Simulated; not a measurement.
# LiF: point defects

Start from a 16-atom supercell of LiF in the rock salt structure (space group Fm-3m, No. 225; a = 4.068 Å) at its relaxed geometry.

One neutral defect a cell, atoms relaxed at fixed cell.

Computed with PBE (PAW, no spin-orbit coupling).

| case | pressure | largest displacement of a host atom from its site in the perfect cell |
|---|---|---|
| perfect supercell | 0.0 GPa | – |
| Li interstitial (started 1.44 Å from the nearest host atom) | 15.7 GPa | 0.28 Å |
| Cl on a F site | … | … |
| Li interstitial (started 1.59 Å from the nearest host atom) | 15.7 GPa | 0.27 Å |
| I on a F site, symmetric start | 25.4 GPa | 0.23 Å |
| F on a Li site (antisite) | 5.6 GPa | 0.27 Å |

Question: Complete the table.

Answer: 
- Cl on a F site, pressure: 10.0 GPa
- Cl on a F site, largest displacement of a host atom from its site in the perfect cell: 0.13 Å

In so small a cell the defect repeats every few ångströms: this is an ordered compound, not a dilute defect. The mesh was chosen for an insulator and is coarse for any gapless case. Defects with a symmetric start kept the site's symmetry and may sit on a saddle; the others started slightly shaken. Cl and I on a F site replace one halide ion by another and stay closed-shell, so their starting moments died away as expected. Both Li interstitials have an odd number of electrons, and their starting moments died away wholly or in part; another magnetic solution may exist there.
